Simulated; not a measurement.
The parent structure is GaAgSe₂ in the chalcopyrite structure (space group I-42d, No. 122; a = 5.917 Å, c = 11.103 Å).

Level of theory: PBEsol (plane waves to 420 eV, PAW, spin-orbit coupling left out).

One change was made to it. Results:

The band gap becomes zero (base: 0.23 eV); the lattice parameter a rises by 0.7599 Å, from 5.917 Å to 6.676 Å; the c/a ratio shrinks by 1.1075 (1.877 → 0.769).

Problem. What was done to the base?
A. pressure 100 GPa
B. pressure 15 GPa
C. pressure 50 GPa

Solution. C, pressure 50 GPa. For comparison, the lattice parameter a in the other runs: pressure 15 GPa gives 6.444 Å; pressure 100 GPa gives 6.371 Å.

The mesh was chosen for an insulator and is coarse for the gapless case. From pressure 15 GPa on, the axis ratios lie over 15 % from the base's, so the cell there is far from its starting form. Load acts through the strain it causes; cell and atoms are relaxed under it. No phonon test of stability was made. Competing high-pressure phases were not computed. The final runs are not spin-polarised. Along this pressure series the structure jumps between pressure 15 GPa and pressure 30 GPa; cells beyond that are another form of it. The zero or small gap of GaAgSe2 can change with the level of theory.

The program is an electronic-structure code.
